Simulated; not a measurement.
What uniaxial strain ε_zz = −2.50 % does to Nb

Take Nb in the bcc (W type) structure (space group Im-3m, No. 229; a = 3.311 Å; relaxed with 0.1 eV smearing) as the base. Axes: x, y, z lie along the cube axes.

The change: the cell is compressed by 2.50 % along z with no lateral relaxation, atoms relaxed at fixed cell.

All numbers come from PBE, no spin-orbit coupling. k-mesh 28×28×28 (Γ-centred); smearing 0.1 eV (Fermi–Dirac).

```json
[
 {"quantity": "volume per atom", "base": "18.16 Å³", "changed": "17.70 Å³", "shift": "-0.454 Å³"},
 {"quantity": "space group", "base": "Im-3m (No. 229)", "changed": "I4/mmm (No. 139)", "shift": "–"},
 {"quantity": "shortest interatomic distance", "base": "2.868 Å", "changed": "2.844 Å", "shift": "-0.024 Å"},
 {"quantity": "energy relative to the base (free energy F)", "base": "0 meV/atom", "changed": "+8.9 meV/atom", "shift": "+8.9 meV/atom"},
 {"quantity": "pressure (mean of the normal stresses, compression positive)", "base": "0.0 GPa", "changed": "4.5 GPa", "shift": "+4.5 GPa"},
 {"quantity": "band gap", "base": "zero", "changed": "zero", "shift": "–"},
 {"quantity": "stress (xx, yy, zz, yz, xz, xy; compression positive)", "base": "–", "changed": "(3.6, 3.6, 6.4, 0.0, 0.0, 0.0) GPa", "shift": "–"}
]
```

Final structure:

```
Nb
1.0
   -1.65574     1.65574     1.61434
    1.65574    -1.65574     1.61434
    1.65574     1.65574    -1.61434
Nb
1
Direct
  0.00000   0.00000   0.00000
```

No phonon test of stability was made. The final runs are not spin-polarised.
